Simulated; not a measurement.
**Response to strain in MoTe2**

Take MoTe₂ in the 2H-MoS2 type structure (space group P6_3/mmc, No. 194; layered, stacked along the Cartesian z axis) as the base.

```xyz
6
Lattice="3.4966 0.0000 0.0000 -1.7483 3.0282 0.0000 0.0000 0.0000 13.6958" Properties=species:S:1:pos:R:3 pbc="T T T"
Mo     0.0000     2.0188    10.2719
Mo     1.7483     1.0094     3.4240
Te     0.0000     2.0188     1.6069
Te     1.7483     1.0094     8.4548
Te     1.7483     1.0094    12.0890
Te     0.0000     2.0188     5.2411
```

Cartesian axes are those of the cell as printed.

Strains are applied to the cell and any free atomic positions relax.

All numbers come from plane-wave PAW DFT at the PBE-D3(BJ) level (unnamed code 420 eV), no spin-orbit coupling.

Candidates:
(a) tensor shear ε_yz = −0.45 %
(b) isotropic strain −0.62 %
(c) isotropic strain −1.26 %
(d) isotropic strain −2.54 %

Notes on the quantities. energy relative to the base: free energy F.

Order them by energy relative to the base, lowest first.

(a) tensor shear ε_yz = −0.45 % (+0.2 meV/atom), (b) isotropic strain −0.62 % (+1.4 meV/atom), (c) isotropic strain −1.26 % (+5.8 meV/atom), (d) isotropic strain −2.54 % (+25 meV/atom)

Stability against distortions was not tested. The D3 term's C6 switches between coordination references near this geometry, which can add small steps to energies.
